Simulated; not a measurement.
Bi2SiO5 (Cmc2₁, No. 36, 16 atoms in the cell; start mp-28144) was calculated with dielectric-dependent PBEsol hybrid (PAW).

Settings: plane-wave cutoff 460 eV, 4×4×4 k mesh, Fermi–Dirac smearing 0.01 eV, exact-exchange fraction 0.199 as found, scalar-relativistic PAW data made under PBE.

Cell (relaxed with PBEsol):

```cif
data_Bi8O20Si4
_chemical_formula_sum 'Si4 Bi8 O20'
_space_group_name_H-M_alt 'Cmc21'
_space_group_IT_number 36
_space_group_name_Hall 'C 2c -2'
_cell_length_a 15.17058
_cell_length_b 5.48061
_cell_length_c 5.32667
_cell_angle_alpha 90.000
_cell_angle_beta 90.000
_cell_angle_gamma 90.000
loop_
_atom_site_label
_atom_site_type_symbol
_atom_site_symmetry_multiplicity
_atom_site_Wyckoff_symbol
_atom_site_fract_x
_atom_site_fract_y
_atom_site_fract_z
_atom_site_occupancy
Si1 Si 4 a 0.00000 0.32114 0.30035 1
Bi1 Bi 8 b 0.33463 0.27907 0.24488 1
O1 O 8 b 0.25047 0.00921 0.01521 1
O2 O 8 b 0.09191 0.17387 0.32452 1
O3 O 4 a 0.00000 0.46944 0.02840 1
```
(The calculation used a cell of 16 atoms; values per cell refer to that cell.)

Task: Predict the band gap and smallest direct gap on the k points sampled.

Result: 
* **band gap**: 4.21 eV (on the SCF k mesh)
* **smallest direct gap on the k points sampled**: 4.22 eV

Note: cell and atoms aren't relaxed at this level (largest force component 0.42 eV/Å, pressure -3.8 GPa).

Spin–orbit coupling is not included; with these elements it can move the gap by several tenths of an eV or more.

The computed numbers hold no vibrational or temperature effects.

The result took about 13 core-minutes (a rough figure).

A start named mp-… is a Materials Project structure, which need not be a measured phase.

The program is a first-principles code.
